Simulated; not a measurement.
Response to strain in CdCu2GeSe4

Base system: CdCu$_{2}$GeSe$_{4}$ (space group I-42m, No. 121).

```
CELL_PARAMETERS angstrom
     -2.86511     2.86511     5.51206
      2.86511    -2.86511     5.51206
      2.86511     2.86511    -5.51206
ATOMIC_POSITIONS crystal
  Ge 0.50000 0.50000 0.00000
  Cu 0.25000 0.75000 0.50000
  Cu 0.75000 0.25000 0.50000
  Se 0.40420 0.40420 0.53438
  Se 0.59580 0.13018 0.00000
  Se 0.86982 0.86982 0.46562
  Se 0.13018 0.59580 0.00000
  Cd 0.00000 0.00000 0.00000
```

Strains are applied to the cell and any free atomic positions relax.

Method: PBEsol (PAW; 420 eV plane waves; no SOC).

Notes on the quantities. energy relative to the base: free energy F.

| isotropic strain (%) | energy relative to the base (meV/atom) |
|---|---|
| 0 | 0.0 |
| 0.75 | ? |
| 1.5 | 9.0 |
| 2.25 | 19.6 |
| 3 | 33.9 |

Task: Fit ΔE = Aε² + Bε³ (ε in %) to the rows shown and predict the withheld row.

Result: Least squares on the printed values gives A = 4.21 and B = -0.15 meV/atom (largest residual 0.0 meV/atom); this predicts 2.3 meV/atom, and the run gives 2.3 meV/atom, in agreement.

A case with no gap was solved on a k-mesh chosen for an insulator, which is coarse for it. Stability against distortions was not tested. The final runs are not spin-polarised.
